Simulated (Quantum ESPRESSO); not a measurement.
Input and output of a self-consistent single point for a sheet of TiTe2 (3 atoms in the cell) (Quantum ESPRESSO).

Method: PBE, PseudoDojo standard norm-conserving (PBE) pseudopotentials (plane waves; Quantum ESPRESSO).

```
TiTe2
1.0
    3.98894     0.00000     0.00000
   -1.99447     3.45452     0.00000
    0.00000     0.00000    17.17063
Ti Te
1 2
Direct
  0.00000   0.00000   0.50000
  0.33333   0.66667   0.59233
  0.66667   0.33333   0.40767
```

Reference input (self-consistent single point, DFT, PBE, plane waves, PseudoDojo standard norm-conserving (PBE) pseudopotentials): ecutwfc = 85 Ry; occupations = smearing; smearing = gauss; degauss = 0.0036749 Ry; potentials = {Ti: Ti.upf, Te: Te.upf}; K_POINTS = automatic 7 7 1 0 0 0; conv_thr = 1e-09 Ry; mixing_beta = 0.5. This run's input differs from it in these lines:

```diff
@@ -16,3 +16,3 @@
   smearing = 'gauss'
-  degauss = 0.0036749
+  degauss = 0.0147
 /
```

Log, with long lists cut:

```
     Self-consistent Calculation

     iteration #  1     ecut=    85.00 Ry     beta= 0.50

---- Real-time Memory Report at c_bands before calling an iterative solver
           206 MiB given to the printing process from OS
           179 MiB allocation reported by mallinfo(arena+hblkhd)
------------------

     Threshold (ethr) on eigenvalues was too large:
     Diagonalizing with lowered threshold

---- Real-time Memory Report at c_bands before calling an iterative solver
           243 MiB given to the printing process from OS
           200 MiB allocation reported by mallinfo(arena+hblkhd)
------------------

   [... lines left out ...]

---- Real-time Memory Report at c_bands before calling an iterative solver
           302 MiB given to the printing process from OS
           283 MiB allocation reported by mallinfo(arena+hblkhd)
------------------

     total energy              =    -537.99402096 Ry
     estimated scf accuracy    <          3.0E-09 Ry

     iteration # 14     ecut=    85.00 Ry     beta= 0.50

---- Real-time Memory Report at c_bands before calling an iterative solver
           302 MiB given to the printing process from OS
           283 MiB allocation reported by mallinfo(arena+hblkhd)
------------------
     End of self-consistent calculation

     the Fermi energy is     0.1715 ev

!    total energy              =    -537.99402096 Ry
     estimated scf accuracy    <          6.8E-10 Ry
     smearing contrib. (-TS)   =      -0.00139228 Ry
     internal energy E=F+TS    =    -537.99262869 Ry

     convergence has been achieved in  14 iterations

     Forces acting on atoms (cartesian axes, Ry/au):

     atom    1 type  1   force =     0.00000000    0.00000000    0.00000000
     atom    2 type  2   force =     0.00000000    0.00000000    0.01491044
     atom    3 type  2   force =     0.00000000   -0.00000000   -0.01491044

     Total force =     0.021087     Total SCF correction =     0.000114

          total   stress  (Ry/bohr**3)                   (kbar)     P=       -4.92
  -0.00007796  -0.00000000   0.00000000          -11.47       -0.00        0.00
  -0.00000000  -0.00007796  -0.00000000           -0.00      -11.47       -0.00
   0.00000000  -0.00000000   0.00005563            0.00       -0.00        8.18

   JOB DONE.
```

The run converged in 14 iterations. Against the reference run the free energy goes down by 4.0 meV/atom and the largest force hardly changes (0.390 to 0.383 eV/Å).

The starting cell was generated: these elements placed on a structure prototype, without a prior relaxation; it need not be a known phase or ordering of this composition. Its lattice was rescaled in the plane by a random factor within 2.5 % of one. Spin polarisation is off, so a magnetic state, if there is one, cannot be reached.

Cost on one core of a shared machine: roughly 70 s.
